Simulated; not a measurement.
## N on the 1x1 (10-10) surface of wurtzite GaN (cut with top plane Ga + N), one in a 1x1 cell, started at the site 'hollow Ga-Ga-N-N'

Host crystal: wurtzite GaN, with a band gap (PBE, scalar-relativistic without spin-orbit coupling).

These are PBE (plane waves to 420 eV, PAW) values and carry that method's errors.

Model: 17-atom slab, 9.3 Å thick at the start under the adsorbate (thin: gaps and levels are the slab's own), 6x4x1 mesh, Fermi-Dirac 0.01 eV, dipole correction, 8 atoms held, the rest relaxed; no symmetry held; spin-polarised, ending with about 0.1 μB a cell, a value that depends on the mesh; orders that need a larger cell were not tried, no spin-orbit, no U, no dispersion correction. The slab shows no gap over 0.04 eV on its mesh. At the end it is bonded to Ga + N. In PBE it is, or lies within 0.03 eV of, the lowest of the starts that converged.

```json
{
  "energy of the end state, in which the adsorbate paired with a surface N atom, against ½ N2(g)": "222 kJ/mol",
  "work_function_of_the_top_face": "5.30 eV",
  "change_of_the_step_from_the_bottom_to_the_top_vacuum_level_against_the_clean_slab": "1.02 eV",
  "energy_released_by_relaxation": "4.11 eV",
  "height of the binding atom over the mean of the host atoms within 0.3 Å of the top one": "0.930 Å",
  "largest_move_of_a_host_atom": "0.76 Å",
  "note": "in the relaxation the adsorbate left its starting site by 1.5 Å",
  "cost": "roughly 17 core-minutes"
}
```

A negative adsorption energy means that the adsorbate is more stable on the surface than in its reference.
